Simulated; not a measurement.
## A computed series for Lu: pressure series

Consider Lu in the hcp (Mg type) structure (space group P6_3/mmc, No. 194; a = 3.507 Å, c = 5.462 Å).

Cell and atoms are relaxed at each pressure.

Level of theory: plane-wave PAW DFT at the PBE level (unnamed code 420 eV), no spin-orbit coupling.

| P (GPa) | V (Å³/atom) |
|---|---|
| -2.00 | 30.474 |
| -1.00 | 29.745 |
| 0.89 | 28.558 |
| 2.10 | 27.901 |
| 4.49 | 26.769 |
| 8.99 | 25.060 |
| 15.00 | 23.277 |
| 22.50 | 21.529 |
| 30.00 | 20.204 |

Fit a third-order Birch–Murnaghan equation of state.

Least squares on P(V) = (3B₀/2)[(V₀/V)^(7/3) − (V₀/V)^(5/3)]·[1 + (3/4)(B₀′ − 4)((V₀/V)^(2/3) − 1)] gives V₀ = 29.10 Å³/atom, B₀ = 47 GPa and B₀′ = 3.2.

Load acts through the strain it causes; cell and atoms are relaxed under it. No phonon test of stability was made. No other phases were tried under pressure.
